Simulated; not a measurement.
The parent structure is KCl in the rock salt structure (space group Fm-3m, No. 225; a = 6.3814 Å). Axes: x, y, z lie along the cube axes.

Computed with plane-wave PAW DFT at the PBE level (unnamed code 420 eV), without spin-orbit coupling.

Before the change:

| Property | Value |
|---|---|
| Valence-band top at Γ | 0.00, 0.00, 0.00 eV |
| Electron mass | 0.45 mₑ (at Γ) |
| Band gap | 5.05 eV |

It is then changed as follows: a pure shear with ε_xy = ε_yx = 0.0200; the atoms relax in the strained cell.

Q: How does this affect the valence-band top at Γ, electron mass and band gap?

A: The valence-band top at Γ (three highest levels, from the VBM) becomes 0.00, -0.04, -0.07 eV (base: 0.00, 0.00, 0.00 eV); the electron mass stays 0.45 mₑ (at Γ); the band gap shrinks by 0.043 eV (5.05 eV → 5.00 eV).

Masses are band curvatures over ±0.01 Å⁻¹ around the edge. No phonon test of stability was made.
